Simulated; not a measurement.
A bare RuAl wire along [100], square section, 13 atoms a period, stretched and compressed along its axis from its relaxed period of 2.780 Å, atoms relaxed at each length.

Level of theory: PBE (plane waves to 420 eV, PAW). Mesh 1×1×20. No spin polarisation, so a magnetic state wasn't tested. One-dimensional cell, images about 11 Å apart. An idealised model, cut from the bulk lattice. Only distortions within the start's symmetry and period were free. Buckling under compression is shut out by symmetry and the short period. Energies are free energies at a Fermi–Dirac width of 0.05 eV, from the unstrained cell.

```tsv
strain (%)	energy (meV a period)	axial force (nN)
-3.0	+64	-2.54
-1.5	+15	-1.29
0.0	0	+0.01
+1.5	+12	+0.84
+3.0	+43	+1.46
+6.0	+147	+2.60
```

The slope of the force at zero strain is 71 nN.
